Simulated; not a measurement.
# Short convergence ladders for CdInS₂ (P-3m1, 4 atoms in the cell)

```
CELL_PARAMETERS angstrom
      3.88111     0.00000     0.00000
     -1.94055     3.36114     0.00000
      0.00000     0.00000     6.83096
ATOMIC_POSITIONS crystal
  Cd 0.00000 0.00000 0.00000
  In 0.00000 0.00000 0.50000
  S  0.66667 0.33333 0.75505
  S  0.33333 0.66667 0.24495
```

Base method: LDA (PW92), default PAW files made with PBE (plane waves).

Base settings: basis.ecutwfc = 420 eV; kpoints.mp_grid.grid = 10 10 5; hamiltonian.xc = lda; hamiltonian.pseudopotentials = {kind: paw} (the program's default PAW files); scf.occupations.method = fermi_dirac; scf.occupations.width = 0.1 eV.

Core times come from one kind of shared machine, to one figure; runs under 30 s give none.

**Zone-centre phonons against the cutoff**

In this ladder: phonons.method = dfpt.

The mesh stays at the base's, so the ladder's end is converged at best in this setting alone.

Frequencies are those of the unrelaxed cell. With an odd number of electrons in the cell and no spin polarisation, it is a metal, so there is no LO-TO splitting.

Only quantities that move along the ladder and can be compared are tabulated.

```tsv
basis.ecutwfc	highest zone-centre frequency (cm⁻¹)	lowest optical frequency (cm⁻¹)	core time / last (rough)
210 eV	172.7	32.1	0.2
250 eV	179.0	54.8	0.2
295 eV	170.5	44.3	0.3
420 eV	170.1	44.0	0.5
630 eV	170.1	44.0	1
```

Coarsest basis.ecutwfc that holds the lowest optical frequency within 2 cm⁻¹ of the last step, with all finer ones: 295 eV, at about 0.3 of the last step's time; the step before is off by 11 cm⁻¹.

Coarsest basis.ecutwfc that holds the highest zone-centre frequency within 5 cm⁻¹ of the last step, with all finer ones: 295 eV, at about 0.3 of the last step's time; the step before is off by 8.9 cm⁻¹.

**Zone-centre phonons against the mesh**

In this ladder: phonons.method = dfpt.

Frequencies are those of the unrelaxed cell, again as a metal without LO-TO splitting.

Only quantities that move along the ladder and can be compared are tabulated.

| kpoints.mp_grid.grid | highest zone-centre frequency (cm⁻¹) | lowest optical frequency (cm⁻¹) | core time / last (rough) |
|---|---|---|---|
| 3 3 2 | 184.6 | 32.5 | – |
| 5 5 3 | 168.2 | 44.5 | 0.03 |
| 8 8 4 | 167.6 | 44.0 | 0.10 |
| 12 12 6 | 166.3 | 44.2 | 0.3 |
| 14 14 7 | 166.3 | 44.1 | 1 |

Coarsest kpoints.mp_grid.grid that holds the lowest optical frequency within 2 cm⁻¹ of the last step, with all finer ones: 5 5 3, at about 0.03 of the last step's time; the step before is off by 12 cm⁻¹.

Coarsest kpoints.mp_grid.grid that holds the highest zone-centre frequency within 5 cm⁻¹ of the last step, with all finer ones: 5 5 3, at about 0.03 of the last step's time; the step before is off by 18 cm⁻¹.

**The force threshold of a relaxation**

On CdInS2 (P3m1, 4 atoms in the cell): one atom moved by 0.15 angstrom.

In this ladder: relax = atoms.

The mesh stays at the base's, so the ladder's end is converged at best in this setting alone.

Only quantities that move along the ladder and can be compared are tabulated.

```tsv
relax.f_tol	free energy less the last step's (meV/atom)	largest force left (eV/Å)	relaxation steps	core time / last (rough)
0.2 eV/Å	1.74	0.1735	3	0.5
0.05 eV/Å	0.01	0.0117	4	0.8
0.02 eV/Å	0.01	0.0116	5	0.8
0.005 eV/Å	0.00	0.0002	5	0.9
0.001 eV/Å	0.00	0.0003	6	1
```

Coarsest relax.f_tol that holds the free energy within 0.2 meV/atom of the last step, with all finer ones: 0.05 eV/Å; the step before is off by 1.7 meV/atom.

Coarsest relax.f_tol that holds the largest force left within 0.02 eV/Å of the last step, with all finer ones: 0.05 eV/Å; the step before is off by 0.17 eV/Å.

On the base run: the starting cell comes from a database of computed structures (which also holds hypothetical and non-ambient phases and stackings), without a prior relaxation at this level. Its lattice was rescaled by up to half a per cent. In the base run, with a pressure of about -6 GPa the cell is away from its equilibrium volume at this level.

Keys are those of the program.
